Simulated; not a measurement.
Unnamed-code run on Ag₂S (I4mm, 3 atoms in the cell): self-consistent single point.

Computed with PBEsol, default PAW files made with PBE (plane waves; the unnamed code).

```
Ag2S
1.0
    0.00000     3.10837     3.10837
    3.10837     0.00000     3.10837
    3.10837     3.10837     0.00000
Ag S
2 1
Direct
  0.75000   0.75000   0.75000
  0.25000   0.25000   0.25000
  0.00804   0.00804   0.99196
```

Reference input (self-consistent single point, DFT, PBEsol, plane waves, default PAW files made with PBE): basis.ecutwfc = 420 eV; kpoints.mp_grid.grid = 9 9 9; hamiltonian.xc = pbesol; hamiltonian.pseudopotentials = {kind: paw} (the program's default PAW files); scf.occupations.method = fermi_dirac; scf.occupations.width = 0.1 eV. This run's input differs from it in these lines:

Unnamed-code input:
```diff
@@ -13,3 +13,3 @@
 kpoints:
-  mp_grid: { grid: [9, 9, 9] }
+  mp_grid: { grid: [15, 15, 15] }
 hamiltonian:
@@ -18,3 +18,3 @@
 scf:
-  occupations: { method: fermi_dirac, width: 0.1 }
+  occupations: { method: fermi_dirac, width: 0.2 }
 output:
```

The program printed (abridged):

```
SCF iter   1: F=—  HF=-15929.298980 eV  |F-HF|=—  |Δ(HF+E_count)|=         —  Δρ=9.09e-3  dr2=6.16e-2  ethr=1.77e-3  ⟨swp⟩=4.4  Hψ=30132  notcnv=0
all-band conjugate gradients solve this SCF's bands
preconditioner: auto → Kerker (q_TF=auto, 2.590 Å⁻¹)
SCF iter   2: F=—  HF=-15929.284298 eV  |F-HF|=—  |Δ(HF+E_count)|=   1.47e-2  Δρ=3.64e-3  dr2=1.29e-2  ethr=1.40e-4  ⟨swp⟩=2.0  Hψ=14182  notcnv=0
SCF iter   3: F=—  HF=-15929.280867 eV  |F-HF|=—  |Δ(HF+E_count)|=   3.43e-3  Δρ=9.64e-4  dr2=9.65e-4  ethr=2.93e-5  ⟨swp⟩=2.0  Hψ=10887  notcnv=0
SCF iter   4: F=—  HF=-15929.280692 eV  |F-HF|=—  |Δ(HF+E_count)|=   1.75e-4  Δρ=3.88e-4  dr2=1.66e-4  ethr=2.19e-6  ⟨swp⟩=1.3  Hψ=8829  notcnv=0
SCF iter   5: F=—  HF=-15929.280728 eV  |F-HF|=—  |Δ(HF+E_count)|=   3.68e-5  Δρ=1.47e-4  dr2=2.30e-5  ethr=3.77e-7  ⟨swp⟩=1.9  Hψ=9389  notcnv=0
SCF iter   6: F=—  HF=-15929.280756 eV  |F-HF|=—  |Δ(HF+E_count)|=   2.74e-5  Δρ=4.02e-5  dr2=1.04e-6  ethr=5.22e-8  ⟨swp⟩=2.0  Hψ=11393  notcnv=0
SCF iter   7: F=-15929.280757 eV  HF=-15929.280757 eV  |F-HF|=1.90e-8  |Δ(HF+E_count)|=   1.35e-6  Δρ=1.02e-5  dr2=4.40e-8  ethr=2.27e-10  ⟨swp⟩=3.2  Hψ=30894  notcnv=0
SCF 1 converged in 7 iterations: F = -15929.280757 eV  dr2 = 4.40e-8
Free energy (F): -15929.280757 eV
Internal energy: -15929.221709 eV  (E = F + TS)
E sigma→0 (E₀):  -15929.251233 eV
Entropy (-TS):   -0.059049 eV (-19.683 meV/atom)
Fermi energy:    11.397392 eV
--- Forces (eV/Å), atoms counted from 1 ---
  atom   1  Ag    -0.00000000    -0.00000000    -0.00713988
  atom   2  Ag     0.00000000     0.00000000    -0.00713988
  atom   3  S      0.00000000     0.00000000     0.01427950
--- Stress (GPa, compression-positive) ---
       -4.242993       0.000000       0.000000
        0.000000      -4.242993       0.000000
        0.000000       0.000000      -4.288371
  P = ⅓ Tr σ = -4.2581 GPa (-42.581 kbar)
  The stress holds the Pulay correction. Without it, at fixed plane waves, as pw.x and ABINIT print it: P = -4.2889 GPa
```

The run converged in 7 iterations. Against the reference run the free energy goes down by 6.3 meV/atom, the pressure moves little (-4.27 to -4.26 GPa) and the largest force goes from 0.028 to 0.014 eV/Å.

The starting cell comes from a database of computed structures (which also holds hypothetical and non-ambient phases and stackings), without a prior relaxation at this level. Its lattice was rescaled by up to half a per cent. The sulphur atom was moved a little off its site on purpose, which lowers the symmetry from that of cubic antifluorite to I4mm. This is not acanthite, the monoclinic phase of Ag₂S that is stable at room temperature. With a pressure of about -4 GPa the cell is away from its equilibrium volume at this level. The unnamed code's pressure includes its estimate of the finite-basis (Pulay) stress. The run gives no clean gap (levels at the Fermi energy touch, overlap or are partly filled at this smearing), which alone does not show that the compound is a metal.
